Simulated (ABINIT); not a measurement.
ABINIT 10.0.3 runs on several systems. Level: DFT, PBE, plane waves, JTH v2.0 PBE PAW. Common settings: task = scf, shiftk = 0×0×0, nstep = 100, tolvrs = 1e-09, diemac = 12, prtwf = 0, prtden = 0, paral_kgb = 1, ranks over k-points and spins (np_spkpt) = 2, ranks over bands (npband) = 1, ranks over FFT planes (npfft) = 1, wfoptalg = 114, nline = 4 (default), iscf = 17 (default), npulayit = 7 (default), diemix = 0.7 (default), dielng = 1.07748 (default), kptopt = 1 (default).

One run each, counts alone.

| no. | system | kind | ecut | pawecutdg | nband | ngkpt | occopt | tsmear | bandpp | cell edges (Å) | k-points after symmetry | bands | symmetry operations | layout | SCF iterations |
|---|---|---|---|---|---|---|---|---|---|---|---|---|---|---|---|
| 1 | PbO (from the phase in space group 129, mp-19921), 4 atoms | compound, bulk | 17.5 Ha | 35 Ha | 24 | 6×6×4 | 7 | 0.002 Ha | 24 | 4.0×4.0×5.3 | 30 | 24 | 16 | 2 ranks | 11 |
| 2 | La2O3 (from the phase in space group 164, mp-1968) (O3La2), 5 atoms | compound, bulk | 20 Ha | 40 Ha | 24 | 4×4×4 | 1 | not set | 24 | 3.9×3.9×6.1 | 13 | 24 | 12 | 2 ranks | 13 |
| 3 | TiSi2 (from the phase in space group 63, mp-1077503) (Si4Ti2), 6 atoms | compound, bulk | 22 Ha | 44 Ha | 24 | 4×4×4 | 7 | 0.002 Ha | 24 | 7.0×7.0×3.6 | 21 | 24 | 8 | 2 ranks | 10 |
| 4 | CaF2 (from the phase in space group 225, mp-2741), 3 atoms | compound, bulk | 17.5 Ha | 35 Ha | 16 | 6×6×6 | 1 | not set | 16 | 3.9×3.9×3.9 | 16 | 16 | 48 | 2 ranks | 10 |
| 5 | BaCaHfZrO6 (from the phase in space group 216, mp-1516790) (O6CaZrBaHf), 10 atoms | compound, bulk | 17.5 Ha | 35 Ha | 48 | 4×4×4 | 1 | not set | 48 | 5.9×5.9×5.9 | 8 | 48 | 24 | 2 ranks | 12 |
| 6 | SrTiO3 (from the phase in space group 221, mp-5229) (O3TiSr), 5 atoms | compound, bulk | 22 Ha | 44 Ha | 24 | 6×6×6 | 1 | not set | 24 | 3.9×3.9×3.9 | 20 | 24 | 48 | 2 ranks | 12 |
| 7 | CaB6 (from the phase in space group 221, mp-865) (B6Ca), 7 atoms | compound, bulk | 15 Ha | 30 Ha | 16 | 4×4×4 | 7 | 0.002 Ha | 16 | 4.1×4.1×4.1 | 10 | 16 | 48 | 2 ranks | 9 |
| 8 | MgH2 (from the phase in space group 136, mp-23710) (H4Mg2), 6 atoms | compound, bulk | 25 Ha | 50 Ha | 16 | 6×6×6 | 7 | 0.002 Ha | 16 | 4.5×4.5×3.0 | 40 | 16 | 16 | 2 ranks | 9 |

Changes, each made alone in every run:
A. diemix: 0.7 (default) → 0.4

Problem. Predict, system by system, whether each change lowers, keeps or raises the SCF iterations (bar: more than a quarter, and three at the least).

Solution. 
- A helps for no system and costs for 4, 8; within the bar: 1, 2, 3, 5, 6, 7. Ratios by kind (compound, bulk: 1.1 to 1.7).

| no. | before | A (ratio) |
|---|---|---|
| 1 | 11 | 13 (1.2) |
| 2 | 13 | 14 (1.1) |
| 3 | 10 | 12 (1.2) |
| 4 | 10 | 14 (1.4) |
| 5 | 12 | 15 (1.2) |
| 6 | 12 | 13 (1.1) |
| 7 | 9 | 11 (1.2) |
| 8 | 9 | 15 (1.7) |

Pairs with a ratio agree in their result (bars such as 1.0 meV/atom in energy, 10 meV/Å in forces (largest component), 0.050 GPa in pressure).
